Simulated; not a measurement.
Data:

```
MgO
1.0
   -0.00662     2.09631     2.10582
    2.09631    -0.00662     2.10582
    2.08969     2.08969     0.00000
Mg O
1 1
Direct
  0.00000   0.00000   0.00000
  0.50000   0.50000   0.50000
```

Computed with r2SCAN, rigid bands (plane waves, PAW, scalar-relativistic). Condition of this run: uniaxial stress along [110] of 2 GPa (compression positive) (the target of the relaxation). How the cell was made: cell and atoms relaxed with r2SCAN, then loaded as said.

Task: Predict the electron conductivity mass (n e² τ/σ) at 300 K, by direction if it differs.

Result: 0.37 mₑ.

Task: Predict the hole conductivity mass (n e² τ/σ) at 300 K, by direction if it differs.

Result: 2.2 mₑ along each of the cubic axes x, y and z; clearly lighter along the stress axis [110], and clearly heavier perpendicular to it in the xy plane.

Task: And the band gap?

Result: 5.70 eV at this level; semilocal functionals usually fall short of the measured gap.

Rigid bands, one relaxation time for all states, no polarons. Spin-orbit coupling is left out.
